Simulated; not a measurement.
Consider a 54-atom cell of (Al,Ga,In)P started in the zinc blende structure, site fractions Al 0.333, Ga 0.333, In 0.333, short-range order -0.07 among the nearest mixed sites of the first mixed sublattice (0 is random, a negative value favours unlike neighbours), space group P1 at the end. Its start:

```yaml
crystal:
  lattice:
    - [0.00108, 8.44384, 8.44304]
    - [8.44274, 0.00017, 8.44394]
    - [8.44292, 8.44493, -0.00001]
  atoms:
    - { symbol: In, position: [0.99912, 0.99822, 0.99940] }
    - { symbol: In, position: [0.00342, 0.99929, 0.33279] }
    - { symbol: Ga, position: [0.00145, 0.00126, 0.67001] }
    - { symbol: Ga, position: [0.99726, 0.33606, 0.99967] }
    - { symbol: Ga, position: [0.00177, 0.34012, 0.33082] }
    - { symbol: Al, position: [0.99995, 0.33380, 0.66327] }
    - { symbol: Al, position: [0.99541, 0.66788, 0.00611] }
    - { symbol: Al, position: [0.99695, 0.66419, 0.33072] }
    - { symbol: In, position: [0.00010, 0.66428, 0.66797] }
    - { symbol: Al, position: [0.33799, 0.99198, 0.99828] }
    - { symbol: In, position: [0.33578, 0.99904, 0.33527] }
    - { symbol: Ga, position: [0.33324, 0.00096, 0.66525] }
    - { symbol: In, position: [0.33167, 0.33188, 0.00608] }
    - { symbol: Ga, position: [0.32900, 0.33537, 0.33458] }
    - { symbol: Al, position: [0.32821, 0.33214, 0.66648] }
    - { symbol: Al, position: [0.33485, 0.66720, 0.00072] }
    - { symbol: Al, position: [0.33594, 0.66424, 0.32720] }
    - { symbol: In, position: [0.33549, 0.67221, 0.66345] }
    - { symbol: Ga, position: [0.66923, 0.99488, 0.00482] }
    - { symbol: Al, position: [0.66434, 0.99421, 0.33151] }
    - { symbol: In, position: [0.66139, 0.99853, 0.67167] }
    - { symbol: Ga, position: [0.66583, 0.33435, 0.00025] }
    - { symbol: In, position: [0.66317, 0.33790, 0.33012] }
    - { symbol: In, position: [0.67230, 0.33409, 0.66801] }
    - { symbol: Ga, position: [0.66577, 0.66673, 0.00442] }
    - { symbol: Ga, position: [0.67317, 0.67139, 0.32766] }
    - { symbol: Al, position: [0.66511, 0.66781, 0.66364] }
    - { symbol: P, position: [0.09337, 0.09204, 0.07285] }
    - { symbol: P, position: [0.07511, 0.09481, 0.42606] }
    - { symbol: P, position: [0.08930, 0.08862, 0.73842] }
    - { symbol: P, position: [0.07023, 0.42181, 0.08729] }
    - { symbol: P, position: [0.08400, 0.41726, 0.41600] }
    - { symbol: P, position: [0.08346, 0.40443, 0.75502] }
    - { symbol: P, position: [0.08933, 0.73747, 0.08663] }
    - { symbol: P, position: [0.09128, 0.73909, 0.40675] }
    - { symbol: P, position: [0.07538, 0.75757, 0.76062] }
    - { symbol: P, position: [0.42632, 0.07181, 0.07546] }
    - { symbol: P, position: [0.41962, 0.09040, 0.42115] }
    - { symbol: P, position: [0.40190, 0.08702, 0.75395] }
    - { symbol: P, position: [0.42014, 0.42200, 0.08938] }
    - { symbol: P, position: [0.40258, 0.42024, 0.42036] }
    - { symbol: P, position: [0.41277, 0.41251, 0.74601] }
    - { symbol: P, position: [0.41977, 0.74758, 0.08187] }
    - { symbol: P, position: [0.43015, 0.73883, 0.40350] }
    - { symbol: P, position: [0.42085, 0.75589, 0.75497] }
    - { symbol: P, position: [0.73784, 0.08859, 0.08708] }
    - { symbol: P, position: [0.74420, 0.07791, 0.41204] }
    - { symbol: P, position: [0.75774, 0.07344, 0.76134] }
    - { symbol: P, position: [0.75292, 0.42270, 0.06945] }
    - { symbol: P, position: [0.75802, 0.42791, 0.40681] }
    - { symbol: P, position: [0.75511, 0.42299, 0.75500] }
    - { symbol: P, position: [0.75045, 0.74910, 0.08315] }
    - { symbol: P, position: [0.75058, 0.74913, 0.41710] }
    - { symbol: P, position: [0.73970, 0.73882, 0.76156] }
```

The mixing enthalpy is taken against the end members in the zinc blende type, relaxed in the same cell and mesh.

Computed with PBE (plane waves to 420 eV, PAW). Spin–orbit coupling is left out; PBE gaps are too small against experiment. Its k-point mesh 2×2×2 shifted by 0.5, 0.5, 0.5, Fermi–Dirac width 0.01 eV.

| end member | weight | volume per atom (Å³) | PBE gap (eV) |
|---|---|---|---|
| AlP | 0.333 | 20.89 | 1.62 |
| GaP | 0.333 | 20.88 | 1.53 |
| InP | 0.333 | 26.46 | 0.44 |

Q: Predict the alloy's volume, bond lengths, mixing enthalpy and gap.

A: 
```
Item                                                                                                    Value
----------------------------------------------------------  -------------------------------------------------
volume per atom                                                                                      22.60 Å³
In–P bonds (within 1.22 times the sum of covalent radii)         2.547 Å on average, from 2.523 to 2.582 (36)
Ga–P bonds (within 1.22 times the sum of covalent radii)         2.405 Å on average, from 2.368 to 2.451 (36)
Al–P bonds (within 1.22 times the sum of covalent radii)         2.400 Å on average, from 2.355 to 2.449 (36)
mixing enthalpy per site of the mixed sublattice                                                       37 meV
departure of the mean lattice parameter from Vegard's line  under 0.15 %, inside the noise of the relaxations
PBE gap over the mesh and listed points off it                                                        1.41 eV
```
